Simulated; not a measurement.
A set of cells, compared by their work function (top / bottom face where they differ).

Cell A: a slab of ScC (rock salt, Fm-3m) cut along (100), 8 atoms, oblique cell of 3.31 × 4.68 Å (11.0 Å²), symmetry P4/nmm, 7.0 Å thick under 16 Å of vacuum, in-plane vectors held at the crystal's; planes from bottom to top: ScC × 4; all atoms within 0.5 Å of the crystal's sites, so no reconstruction; the host is a cell from a database of computed structures that this text hasn't matched to a measured one; spin state with PBE: run without spin, k-point mesh 13×9×1.
```
CELL_PARAMETERS angstrom
      3.30989     0.00000     0.00000
     -3.30989     3.30989     0.00000
      0.00000     0.00000    23.02134
ATOMIC_POSITIONS crystal
  C  0.00000 0.00000 0.34959
  C  0.00000 0.50000 0.44989
  C  0.00000 0.00000 0.55011
  C  0.00000 0.50000 0.65041
  Sc 0.00000 0.00000 0.44918
  Sc 0.00000 0.50000 0.34853
  Sc 0.00000 0.00000 0.65147
  Sc 0.00000 0.50000 0.55082
```

Cell B: a slab of ScC (rock salt, Fm-3m) cut along (100), 9 atoms, oblique cell of 3.31 × 4.68 Å (11.0 Å²), symmetry P1, 8.0 Å thick under 17 Å of vacuum, in-plane vectors held at the crystal's; planes from bottom to top: ScC × 4 | O; added, foreign or displaced atoms, above the top plane: O bound to 1 C at 1.33 Å and also to two Sc of the top plane; the host is a cell from a database of computed structures that this text hasn't matched to a measured one; spin state with PBE: no moments, k-point mesh 13×9×1.
```
Sc4C4O
1.0
    3.30989     0.00000     0.00000
   -3.30989     3.30989     0.00000
    0.00000     0.00000    24.86942
C Sc O
4 4 1
Direct
  0.07624   0.05977   0.32705
  0.07724   0.56105   0.42045
  0.07690   0.06219   0.51607
  0.10777   0.56181   0.60694
  0.08010   0.06138   0.42003
  0.07570   0.56000   0.32683
  0.09799   0.06184   0.60512
  0.08658   0.56200   0.51293
  0.34712   0.56174   0.65000
```

Computed with an electronic-structure code (plane waves, PAW), the program's default PAW set, cutoff 420 eV. The structures are at rest with PBE, within the held lattices. Neutral cells; Fermi-Dirac smearing of at most 0.05 eV in the solids, energies taken to zero width. Cells are local rest points, mostly with their start's symmetry. No correction for cell size. A dispersion term ran beside these levels; it doesn't touch the electrons. Vacuum level less Fermi level; the slabs are metallic.

Predict the work function (top / bottom face where they differ) (eV) of each cell with PBE.


```csv
system,PBE
A,4.08
B,4.53 / 4.29
```

With PBE the top face's value of B exceeds that of A by 0.45 eV. B's bottom face is bare ScC, as in A, and on thick slabs the two would agree: 4.29 against 4.08 eV shows how far slabs of four planes are from that limit.

The program is a code for electronic structure.
